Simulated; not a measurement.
Starting geometry of a relaxation of a model of amorphous In9Ga9Zn9O38Ti, as a machine-learned potential (CHGNet) left it. It is a model cell: composition and starting density were chosen by hand, and all elements were melted together.

```xyz
66
Lattice="9.4114 0.0000 0.0000 0.0000 9.4114 0.0000 0.0000 0.0000 9.4114" Properties=species:S:1:pos:R:3 pbc="T T T"
In     6.3106     6.0192     6.7486
In     4.2884     5.1721     0.9430
In     7.0807     3.0286     5.2078
In     4.5135     8.5040     8.1571
In     7.3072     5.3361     2.9360
In     4.6688     2.8073     7.6875
In     2.2169     7.8677     1.8956
In     8.4432     8.6449     2.9504
In     2.7110     1.9660     2.4281
Ga     0.0903     5.5666     5.9283
Ga     8.4096     6.4142     0.1134
Ga     1.2751     4.9923     3.1377
Ga     9.1513     2.0753     7.2926
Ga     3.1120     7.1580     5.1731
Ga     1.9313     1.0281     8.7892
Ga     7.1670     3.7958     8.9551
Ga     1.1103     4.2857     0.2218
Ga     4.1249     0.8559     4.8003
Zn     5.3482     8.1916     2.5681
Zn     4.3677     4.4981     4.3360
Zn     1.3789     0.2088     5.2717
Zn     0.1158     7.9773     7.3349
Zn     5.6245     2.3631     2.1104
Zn     2.5987     6.0727     7.9312
Zn     2.0826     3.4385     5.6899
Zn     8.7340     2.5086     1.9232
Zn     6.9081     0.0119     5.7538
O      5.5122     1.6120     5.7528
O      0.9176     2.5602     8.7832
O      5.5684     6.1886     2.1623
O      7.6833     1.8540     8.4916
O      0.9503     8.5509     3.6664
O      1.5282     6.8205     6.3454
O      6.6187     3.8552     7.1372
O      8.2180     6.8153     6.3513
O      0.8918     0.4204     7.2810
O      6.2177     5.0162     4.7878
O      4.0622     3.6437     2.5661
O      2.3960     1.7992     4.5560
O      1.8055     5.8050     1.6104
O      5.7957     8.9588     0.6690
O      8.4301     6.8020     1.9244
O      8.6631     8.2503     9.0647
O      0.3029     3.7378     6.3603
O      6.7073     8.5354     4.0446
O      8.1207     0.7418     1.5466
O      1.1242     3.3254     2.1462
O      6.4728     8.8307     7.5369
O      3.2911     8.9745     5.8393
O      1.9567     0.4400     1.1483
O      3.3759     7.2706     0.0291
O      2.9788     4.3618     8.9245
O      4.5485     0.9145     2.9495
O      4.3153     6.7290     6.7257
O      6.7633     5.7959     8.8686
O      7.1824     3.0955     3.0747
O      9.1434     5.1975     4.1038
O      3.6175     7.7058     3.4422
O      8.4095     1.4053     5.6438
O      8.4736     4.1741     0.8191
O      3.8411     3.8693     6.1900
O      2.5394     5.3014     4.4589
O      0.4815     5.7374     8.5659
O      3.7036     1.0613     8.3347
O      5.5087     3.2551     0.2753
Ti     7.3097     0.1006     9.2488
```

These are PBE, scalar-relativistic without spin-orbit coupling (plane waves to 420 eV, PAW) values and carry that method's errors. Sampling: the zone centre alone; Fermi-Dirac width 0.02 eV; no spin polarisation. The cell is held.

Cut-offs for bonds: In-In 3.12 Å, In-Ga 2.90 Å, In-Zn 2.90 Å, In-O 2.70 Å, In-Ti 3.12 Å, Ga-Ga 2.68 Å, Ga-Zn 2.68 Å, Ga-O 2.54 Å, Ga-Ti 2.90 Å, Zn-Zn 2.68 Å, Zn-O 2.44 Å, Zn-Ti 2.90 Å, O-O 1.58 Å, O-Ti 2.49 Å, Ti-Ti 3.12 Å. Two cations that share two anions don't count as bonded, nor two that share one unless they lie closer than In-In 3.04 Å, In-Ga 2.82 Å, In-Zn 2.82 Å, In-Ti 3.04 Å, Ga-Ga 2.61 Å, Ga-Zn 2.61 Å, Ga-Ti 2.82 Å, Zn-Zn 2.61 Å, Zn-Ti 2.82 Å, Ti-Ti 3.04 Å.

What does the relaxation do?

The energy falls by 14 meV/atom in 24 steps, and the largest force component goes from 0.35 to 0.015 eV/Å. The run converged. Stress components of up to 2.2 GPa stay. Mean coordination at one set of cut-offs (metal atoms count anions alone where O, N, F or Cl are present): In 5.33 to 5.33, Ga 4.67 to 4.78, Zn 4.22 to 4.22, O 3.50 to 3.53, Ti 5.00 to 5.00.

Which 6 atoms move most, and how (Å, apart from the cell's own change and a common shift)?


```tsv
atom	dx	dy	dz
O51	-0.56	0.83	-0.30
O61	-0.15	-0.86	-0.21
O28	0.37	-0.10	-0.53
O62	-0.32	-0.40	0.19
In6	-0.32	0.27	0.29
O49	0.36	0.25	0.25
```
